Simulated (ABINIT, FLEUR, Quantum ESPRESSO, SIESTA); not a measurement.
## CaMoF₆ (R-3, 8 atoms in the cell) computed with different codes at matched settings

Self-consistent single point.

```xyz
8
Lattice="2.8027 1.6182 4.9543 -2.8027 1.6182 4.9543 0.0000 -3.2363 4.9543" Properties=species:S:1:pos:R:3 pbc="T T T"
Ca     0.0000     0.0000     7.4315
Mo     0.0000     0.0000     0.0000
F     -0.5394    -1.7551     6.1202
F      0.5394     1.7551     8.7428
F      1.7896     0.4104     6.1202
F     -1.7896    -0.4104     8.7428
F     -1.2502     1.3447     6.1202
F      1.2502    -1.3447     8.7428
```
Moments meant for the start (each program seeds them in its own way; μB, in the order of the atoms Ca Mo F F F F F F): 0.0 2.0 0.0 0.0 0.0 0.0 0.0 0.0.

Shared settings, as Quantum ESPRESSO writes them: occupations = smearing; smearing = fermi-dirac; degauss = 0.000734986 Ry; nspin = 2; K_POINTS = automatic 3 3 3 0 0 0. Potentials and cutoffs stand in the table.

```tsv
code	model	pressure (GPa)	largest force (eV/Å)	gap on the mesh (eV)	size of the net moment (μB/atom)	cutoff
ABINIT	LDA (PW92)+U, PAW (JTH v2.0 LDA PAW)	-4.29	0.242	0.688	0.25	24 Ha
FLEUR	LDA (Perdew-Zunger)+U, all-electron FLAPW (FLEUR), scalar-relativistic valence	–	–	0.693	0.25	Kmax 4.7 1/bohr
Quantum ESPRESSO	LDA (PW92)+U, PseudoDojo standard norm-conserving (LDA) pseudopotentials	-4.07	0.244	0.813	0.25	85 Ry
SIESTA	LDA PW92+U, numerical atomic orbitals DZP, PseudoDojo LDA standard norm-conserving potentials (rewritten from UPF to PSML)	-1.67	0.071	0.791	0.25	grid 400 Ry
```

Hubbard term: ortho-atomic; U Mo-4d 2 eV.

A dash marks a value that a program does not give, or that is left out as unsure.

Gaps are read on the mesh.

On ABINIT's run: with one magnetic atom in the cell only a parallel order is possible. With U or open f shells several self-consistent states can exist.

The spread over the programs that give each value: pressure within 2.62 GPa; largest force within 0.173 eV/Å; gap on the mesh within 0.125 eV; size of the net moment within 0.00 μB/atom.

SIESTA uses small atom-centred bases, whose incompleteness enters pressures, forces and empty levels differently from a plane-wave cutoff. FLEUR treats all electrons, but the usual bases taken here (sphere radii, linearisation, local orbitals, empty states) were not tested for convergence, so the values are no reference for the others. The same U acts on different projectors in each program, which moves gaps, moments and pressures. In the pressure, SIESTA (by 2.51) lies more than 1 GPa from the median of the plane-wave programs. In the force vectors, SIESTA (by 0.231) lies more than 0.08 eV/Å from the median of the plane-wave programs.

The starting cell comes from a database of computed structures (which also holds hypothetical and non-ambient phases and stackings), without a prior relaxation at this level.

Left out of this page: unnamed code (with a known weakness of the program); Elk (unsound by tests on forces, stress, charge or solver warnings).
